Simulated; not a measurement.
The reference is BAs in the zinc blende structure (space group F-43m, No. 216; a = 4.8093 Å). Axes: x, y, z lie along the cube axes.

The values are results of PBE, without spin-orbit coupling, not measurements.

Base values:

| Item | Value |
|---|---|
| Smallest direct gap | 3.26 eV |
| Band gap | 1.21 eV |

Modification: biaxial strain −3.00 %, plane normal [001], relaxed out of plane (Cartesian); in-plane vectors clamped, the third vector and the atoms free.

Q: What does the calculation give for the smallest direct gap after the change?

A: The smallest direct gap decreases by 0.18 eV to 3.08 eV.

Q: Estimate the effect on the band gap.

A: The band gap drops by 0.39 eV to 0.82 eV.

Q: How does this affect the out-of-plane strain?

A: The out-of-plane strain comes out as +1.43 %.

Whether these cells are dynamically stable was not tested.
